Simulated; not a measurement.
rock salt CaSe, (110) cell, on its own PBE lattice.

```xyz
4
Lattice="4.2125 0.0000 0.0000 0.0000 5.9572 0.0000 0.0000 0.0000 4.2125" Properties=species:S:1:pos:R:3 pbc="T T T"
Ca     0.0000     0.0000     0.0000
Se     0.0000     2.9786     0.0000
Ca     2.1063     2.9786     2.1063
Se     2.1063     0.0000     2.1063
```

Methods: PBE (plane waves to 420 eV, PAW); PBE with spin-orbit coupling (plane waves to 420 eV, PAW); HSE06 (plane waves to 420 eV, PAW). Geometries and values that name no level are of the first. Values not marked SOC have no spin–orbit coupling; PBE gaps are too small against experiment. Its k-point mesh 7×5×7, Fermi–Dirac width 0.01 eV. HSE06 ran on meshes of its own (5×4×5); its edges and gaps are taken over the mesh and over extra points off it, mostly where PBE has its edges.

All levels ran on one geometry.

| level | mesh | gap (eV) | valence edge over the mean potential (eV) | conduction edge (eV) |
|---|---|---|---|---|
| PBE | 7×5×7 | 2.08 | 2.12 | 4.20 |
| HSE06 | 5×4×5 | ? | ? | ? |
| PBE+SOC | 7×5×7 | 1.95 | 2.25 | 4.20 |

Complete the blanks.


- HSE06, gap (eV): 3.03
- HSE06, valence edge over the mean potential (eV): 1.56
- HSE06, conduction edge (eV): 4.59
